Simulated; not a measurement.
Band offset of ZnS/ZnTe (001) on ZnTe by the potential line-up, from a (001) superlattice of 4 double layers of ZnS and 4 of ZnTe (both in the zinc blende type), in-plane lattice that of ZnTe; the cell holds Zn8S4Te4. The bulk edges of ZnS are those of the crystal stretched to ZnTe's in-plane lattice and relaxed along [001]; this large strain makes its gap much smaller than that of unstrained ZnS. Offsets are the edge of ZnTe less that of ZnS.

Levels used, each named beside its values: PBE (plane waves to 420 eV, PAW); HSE06 (plane waves to 420 eV, PAW). Geometries and values that name no level are of the first. No spin–orbit coupling; with elements this heavy it can move edges by tenths of an eV. Its k-point mesh 6×6×1, Fermi–Dirac width 0.01 eV. HSE06 ran on meshes of its own (5×5×4, 5×5×3); its edges and gaps are taken over the mesh and over extra points off it, mostly where PBE has its edges.

| quantity (eV) | ZnS | ZnTe |
|---|---|---|
| valence edge over the bulk's mean potential (HSE06) | 1.270 | 0.108 |
| conduction edge over the same (HSE06) | 3.448 | 2.174 |

In the superlattice the mean electrostatic potential energy in ZnTe lies +1.781 eV against that in ZnS (PBE).

**Question.** Work out the offsets and the type of alignment.

**Answer.** Valence: 0.108 − (1.270) + (+1.781) = +0.62 eV. Conduction: 2.174 − (3.448) + (+1.781) = +0.51 eV. The junction is type II (staggered).
